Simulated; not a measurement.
```yaml
crystal:
  lattice:
    - [8.69255, 0.00000, 0.00000]
    - [-4.34628, 7.52797, 0.00000]
    - [0.00000, 0.00000, 33.26000]
  atoms:
    - { symbol: Se, position: [0.23869, 0.04773, 0.26620] }
    - { symbol: Se, position: [0.38072, 0.47469, 0.26583] }
    - { symbol: Se, position: [0.52531, 0.90603, 0.26583] }
    - { symbol: Se, position: [0.66667, 0.33333, 0.26630] }
    - { symbol: Se, position: [0.80904, 0.76131, 0.26620] }
    - { symbol: Se, position: [0.95227, 0.19096, 0.26620] }
    - { symbol: Se, position: [0.09397, 0.61928, 0.26583] }
    - { symbol: W, position: [0.18969, 0.23732, 0.31679] }
    - { symbol: W, position: [0.33333, 0.66667, 0.31589] }
    - { symbol: W, position: [0.47694, 0.09532, 0.31693] }
    - { symbol: W, position: [0.61838, 0.52306, 0.31693] }
    - { symbol: W, position: [0.76268, 0.95237, 0.31679] }
    - { symbol: W, position: [0.90468, 0.38162, 0.31693] }
    - { symbol: W, position: [0.04763, 0.81031, 0.31679] }
    - { symbol: Se, position: [0.23897, 0.04785, 0.36772] }
    - { symbol: Se, position: [0.37864, 0.47630, 0.36680] }
    - { symbol: Se, position: [0.52370, 0.90234, 0.36680] }
    - { symbol: Se, position: [0.66667, 0.33333, 0.36806] }
    - { symbol: Se, position: [0.80888, 0.76103, 0.36772] }
    - { symbol: Se, position: [0.95215, 0.19112, 0.36772] }
    - { symbol: Se, position: [0.09766, 0.62136, 0.36680] }
    - { symbol: Sb, position: [0.00000, 0.00000, 0.46362] }
    - { symbol: Sb, position: [0.99337, 0.49204, 0.46393] }
    - { symbol: Sb, position: [0.49867, 0.00663, 0.46393] }
    - { symbol: Sb, position: [0.50796, 0.50133, 0.46393] }
    - { symbol: Sb, position: [0.83764, 0.66812, 0.51015] }
    - { symbol: Sb, position: [0.83048, 0.16236, 0.51015] }
    - { symbol: Sb, position: [0.33333, 0.66667, 0.50758] }
    - { symbol: Sb, position: [0.33188, 0.16952, 0.51015] }
    - { symbol: Sb, position: [0.66564, 0.83187, 0.57518] }
    - { symbol: Sb, position: [0.66667, 0.33333, 0.57552] }
    - { symbol: Sb, position: [0.16813, 0.83377, 0.57518] }
    - { symbol: Sb, position: [0.16623, 0.33436, 0.57518] }
    - { symbol: Sb, position: [0.00000, 0.00000, 0.62009] }
    - { symbol: Sb, position: [0.00000, 0.50083, 0.62057] }
    - { symbol: Sb, position: [0.50084, 0.00000, 0.62057] }
    - { symbol: Sb, position: [0.49917, 0.49916, 0.62057] }
    - { symbol: Sb, position: [0.83333, 0.66667, 0.68637] }
    - { symbol: Sb, position: [0.83333, 0.16667, 0.68637] }
    - { symbol: Sb, position: [0.33333, 0.66667, 0.68641] }
    - { symbol: Sb, position: [0.33333, 0.16667, 0.68637] }
    - { symbol: Sb, position: [0.66667, 0.83333, 0.73222] }
    - { symbol: Sb, position: [0.66667, 0.33333, 0.73224] }
    - { symbol: Sb, position: [0.16667, 0.83333, 0.73222] }
    - { symbol: Sb, position: [0.16667, 0.33333, 0.73222] }
```

Method: PBE+D3(BJ) (plane waves to 420 eV, PAW). Spin–orbit coupling is left out; with elements this heavy it can move edges by tenths of an eV. Its k-point mesh 5×5×1, Fermi–Dirac width 0.05 eV. A dipole correction is on.

Q: Name the layers and their stacking, and give its binding and band alignment.

A: Sb-slab (2×2) on WSe2 (√7×√7), started at antiparallel, no shift (WSe2 trigonal-prismatic (1H); layers strained to one cell); the local minimum reached from a spacing of 2.9 Å, and another start can end elsewhere.
| Property | Value |
|---|---|
| step of the vacuum level across the stack (top less bottom) | +0.18 eV |
| in-plane strain of Sb-slab against the same thin slab relaxed alone | +2.6 % |
| interaction energy of the frozen layers | -25.1 meV/Å² |
| interaction energy without the D3 term at this geometry | +3.9 meV/Å² |
| work functions of the lower and upper faces | 4.04 and 4.22 eV |
| electron and hole barriers of WSe2, by shifting the isolated sheet's edges rigidly with the potential inside it | 0.63 and 1.03 eV |
| work function of the Sb-slab alone, without WSe2, frozen as in the stack | 4.33 eV |
| electron barrier by the Schottky–Mott rule, from the layers frozen as in the stack | 0.92 eV |
